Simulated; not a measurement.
The reference is Sr in the fcc (Cu type) structure (space group Fm-3m, No. 225).

```yaml
crystal:
  lattice:
    - [0.00000, 2.96126, 2.96126]
    - [2.96126, 0.00000, 2.96126]
    - [2.96126, 2.96126, 0.00000]
  atoms:
    - { symbol: Sr, position: [0.00000, 0.00000, 0.00000] }
```

Cartesian axes are those of the cell as printed.

All numbers come from DFT with PBEsol, PAW potentials and a 420 eV plane-wave cutoff, no spin-orbit coupling.

For the base:

* **Shortest interatomic distance**: 4.188 Å
* **Pressure**: 0.0 GPa

It is then changed as follows: compressive biaxial strain of 1.25 % in the plane normal to [111], as in epitaxy on a mismatched substrate; the out-of-plane cell vector and the atoms relax.

Q: How does this affect the shortest interatomic distance?

A: The shortest interatomic distance shrinks by 0.052 Å (4.188 Å → 4.136 Å).

Q: How does this affect the pressure?

A: The pressure (mean of the normal stresses, compression positive) goes from zero to 0.3 GPa.

Q: Estimate the effect on the energy relative to the base.

A: The energy grows by 1.7 meV/atom.

No phonon test of stability was made.
